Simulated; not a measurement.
## K2S: band gap against strain

K2S (antifluorite, Fm-3m, 32.900 Å³/atom at rest) under an equal strain ε in the (001) plane with the normal axis free, as in a coherent film. PBEsol in a plane-wave DFT program (PAW, default set), 420 eV, 8×8×8 Γ-centred mesh, Fermi-Dirac smearing 0.05 eV; ions are relaxed within the symmetry of each cell. Gaps are the smallest over the k-mesh and a band path, without spin-orbit coupling; in all rows the valence edge lies at about 0.8 Å⁻¹ from Γ and the conduction edge at Γ.

Here s stands for strain and Eg for gap.

```
strain (%)  gap (eV)
----------  --------
0.00            2.35
0.50            2.32
1.00            2.30
1.50            2.28
3.00               ?
```

The 4 complete rows are fitted with a straight line, Eg against s. Means: s 0.75000, Eg 2.312. About the means, the sum of products is -0.057500 and the sum of squares of s is 1.2500; the slope is their ratio. Least squares gives Eg = 2.347 - 0.0460·s. Residuals (row less fit): 0.003, -0.004, -0.001, 0.002; standard error 0.004 (degrees of freedom: 2). Over these rows the gap moves by -4.6 ± 0.3 eV per unit strain.

Question: What does the fit predict for Eg at s = 3.00, and how far is the calculated value from it?

Answer: Eg = 2.347 - 0.0460 × 3.0 = 2.209 eV. The calculation gives 2.22 eV, 0.011 eV above the prediction (8.5 % of the range of Eg over all five rows, this one included). The row lies outside the fitted rows, so this is an extrapolation. The fitted rows scatter only by rounding, and rounding to 0.01 eV, carried out to this strain, can by itself give a difference of this size, so it is no evidence of curvature.

Rows are the converged runs of the series near zero and its far end; series whose fitted rows scatter by over a few per cent of the range, as at a crossing or softening among them, aren't shown in this form. Most that stay on the fit to the last digits aren't either.
